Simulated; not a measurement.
**Si under a change: pressure 0.3 GPa**

The parent structure is Si (space group Ia-3, No. 206; a = 6.6583 Å).

It is then changed as follows: cell and atoms relaxed at a pressure of 0.3 GPa.

The values are results of an electronic-structure code, PBE, PAW, cutoff 420 eV, spin-orbit coupling left out, earlier PAW set, not measurements. Settings: 10×10×10 k-points, 0.05 eV Fermi–Dirac smearing.

```csv
quantity,base,changed,shift
volume per atom,18.45 Å³,18.39 Å³,-0.06 Å³
density,2.53 g/cm³,2.54 g/cm³,+0.01 g/cm³
enthalpy H = E + PV relative to the base's energy,–,+0.03 eV/atom,–
band gap,zero,zero,–
```

Load acts through the strain it causes; cell and atoms are relaxed under it. No phonon test of stability was made. This is not the structure that Si has at room temperature and ambient pressure. The zero or small gap of Si can change with the level of theory.
